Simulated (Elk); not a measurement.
Parameter sweep on LiCl (Fm-3m, 2 atoms in the cell)

```
LiCl
1.0
    0.00000     2.52077     2.52077
    2.52077     0.00000     2.52077
    2.52077     2.52077     0.00000
Li Cl
1 1
Direct
  0.00000   0.00000   0.00000
  0.50000   0.50000   0.50000
```

Base run A: Elk 10.2.4 with PBE, all-electron FP-LAPW, Elk's shipped species files, APW+lo basis with extra local orbitals, self-consistent single point.

Its settings: xctype = 20; rgkmax = 8; stype = 0; swidth = 0.0001 Ha; ngridk = 11 11 11; tforce = true; gmaxvr = 18 1/bohr; lmaxapw = 10; lmaxo = 8; nxlo = 2; lorbcnd = true; lradstp = 2; nrmtscf = 2; lmaxi = 4.

The starting cell comes from a database of computed structures (which also holds hypothetical and non-ambient phases and stackings), without a prior relaxation at this level. Its lattice was rescaled by a random factor within 2.5 % of one. Values depend on the basis (sphere radii, cutoffs, local orbitals), which need not be converged.

ΔE is the total energy (no entropy term) per atom less that of run A. 

```csv
run,"mixtype, beta0",ΔE (meV/atom),gap on the mesh (eV),iterations
A,"default, default",0.00,6.636,15
B,"0, 0.2",-0.01,6.636,73
C,"1, default",-0.01,6.636,22
D,"1, 0.1",0.00,6.636,20
```

Runs B, C, D ended on the same solution as A (within 1 meV/atom). The fewest iterations to that state were 15 (A); the most were 73.

Left out of this page: 1 run of the series stopped by limits of time or memory.
